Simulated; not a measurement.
We consider cubic perovskite CsPbBr3 (cubic high-temperature phase), described by r²SCAN (PAW).

Run with plane-wave cutoff 600 eV, 4×4×4 k mesh, finite displacements, scalar-relativistic PAW data made under PBE.

Computed at the level's own relaxed cell.

Harmonic phonon frequencies (cm⁻¹; i marks an imaginary mode; at Γ without the LO shift):

| q point | frequencies |
|---|---|
| Γ | 0 0 0 5 5 5 19 19 19 37 37 37 83 83 83 |

Note: the relaxation could not lower the start's symmetry, so the cell can be a saddle point above a distorted one.
